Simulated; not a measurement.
Base system: K2Te in the anti-fluorite structure (space group Fm-3m, No. 225).

```
CELL_PARAMETERS angstrom
      0.00000     4.04545     4.04545
      4.04545     0.00000     4.04545
      4.04545     4.04545     0.00000
ATOMIC_POSITIONS crystal
  K  0.25000 0.25000 0.25000
  K  0.75000 0.75000 0.75000
  Te 0.00000 0.00000 0.00000
```

Cartesian axes are those of the cell as printed.

Level of theory: plane-wave PAW DFT at the PBEsol level (unnamed code 420 eV), no spin-orbit coupling.

Modification: the cell is scaled by 0.9800 in all directions, atoms relaxed at fixed cell.

### Question
Predict the stress tensor and what it implies for the stiffness.

### Answer
Stress of the strained cell less that of the base (GPa, compression positive):
```
   0.99    0.00    0.00
   0.00    0.99    0.00
   0.00    0.00    0.99
```

Then B = −ΔP/(ΔV/V₀) with ΔV/V₀ = -0.0588 gives secant stiffness values (nonlinear terms included at this strain): B ≈ 17 GPa.

As a check, the harmonic strain energy −½ V₀ Δσ:ε is 8.2 meV/atom; the computed energy rise is 7.7 meV/atom.

Stability against distortions was not tested.
